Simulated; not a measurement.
A periodic model of amorphous germanium telluride (Ge30Te30):

```
GeTe
1.0
   12.46666    -0.00215     0.14310
   -0.00215    11.73551     0.01030
    0.14310     0.01030    11.76167
Ge Te
30 30
Direct
  0.12856   0.54348   0.86545
  0.47546   0.94154   0.07941
  0.27232   0.68944   0.17457
  0.88384   0.47754   0.57226
  0.73877   0.97175   0.83852
  0.15556   0.03007   0.52362
  0.60096   0.19527   0.29979
  0.80632   0.16109   0.57805
  0.92858   0.20567   0.35153
  0.31850   0.94030   0.69015
  0.66685   0.67372   0.95333
  0.01391   0.76620   0.33635
  0.76174   0.72288   0.56993
  0.70743   0.18246   0.10944
  0.82407   0.48213   0.83220
  0.90041   0.94840   0.33490
  0.27625   0.20187   0.16622
  0.23143   0.60519   0.52976
  0.48929   0.26337   0.73707
  0.24804   0.07827   0.87744
  0.33843   0.79344   0.52179
  0.07940   0.45714   0.19607
  0.29891   0.78967   0.96629
  0.64582   0.49388   0.34205
  0.96370   0.98145   0.08227
  0.50905   0.81025   0.39312
  0.60336   0.35230   0.00823
  0.39730   0.62991   0.75562
  0.67566   0.95049   0.36770
  0.95159   0.26006   0.85328
  0.25394   0.50206   0.32869
  0.62647   0.31520   0.49618
  0.69733   0.95627   0.08842
  0.77876   0.74102   0.31633
  0.21522   0.87218   0.35591
  0.49733   0.71620   0.18320
  0.16013   0.28370   0.91634
  0.99670   0.28434   0.62303
  0.58684   0.50665   0.80551
  0.55804   0.62323   0.52557
  0.94421   0.95434   0.55796
  0.24819   0.43864   0.68391
  0.14947   0.21518   0.37250
  0.42778   0.05883   0.28515
  0.15332   0.77228   0.80086
  0.77480   0.49563   0.06307
  0.90007   0.44215   0.34168
  0.47865   0.85317   0.83098
  0.96417   0.02289   0.84760
  0.70390   0.20530   0.79836
  0.31722   0.53876   0.98578
  0.18518   0.99700   0.09520
  0.44062   0.16330   0.94851
  0.65252   0.92250   0.60019
  0.49065   0.37969   0.21305
  0.02601   0.66312   0.55502
  0.92266   0.21137   0.11706
  0.02875   0.67105   0.12458
  0.85339   0.71627   0.82294
  0.41924   0.11204   0.58064
```

Calculation: PBE-D3(BJ), scalar-relativistic without spin-orbit coupling, PAW (unnamed code default set, large-core Te) (plane waves to 420 eV). Neutral PBE cell at fixed geometry, which sets pressure, energy and levels: sampling: a 2×2×2 Γ-centred mesh; Fermi-Dirac width 0.05 eV; no spin polarisation.

The cell was made by melting and quenching with the CHGNet potential and then relaxed with DFT. The hot cell started wider than the set density and was brought back towards it in steps. It is the lowest in DFT energy of 4 quenches. It is a model cell: composition and starting density were chosen by hand, and all elements were melted together. The geometry includes D3(BJ) dispersion. Its density started from a set value of 5.70 and ended at 5.80 g/cm³. Cooling (nominally 13 K/ps over its main leg) ran many orders faster than in experiment, which tends to leave more defects and strain. Values belong to this one cell and scatter from quench to quench. Volume and shape were free in the relaxation.

Task: Give the pressure, the energy against reference phases and the spacing of the highest filled and lowest empty levels.

Result: 
| Property | Value |
|---|---|
| Pressure on a 2×2×2 Γ-centred mesh | 0.12 GPa |
| Largest force and stress component on that mesh (the relaxation ran on one k-point at (1/4, 1/4, 1/4)) | 0.21 eV/Å and 0.2 GPa |
| Energy relative to rhombohedral GeTe (lowest mix at this level among the phases computed, not always the ambient ones) | 0.165 eV/atom |
| Gap on a 2×2×2 Γ-centred mesh (PBE) | within the smearing (under twice its width) |

The levels at the Fermi energy are partly filled. A closed spacing in one fast-quenched cell at PBE doesn't show the material to be a metal.

Bonds are counted up to Ge-Ge 2.85 Å, Ge-Te 3.18 Å, Te-Te 3.31 Å.
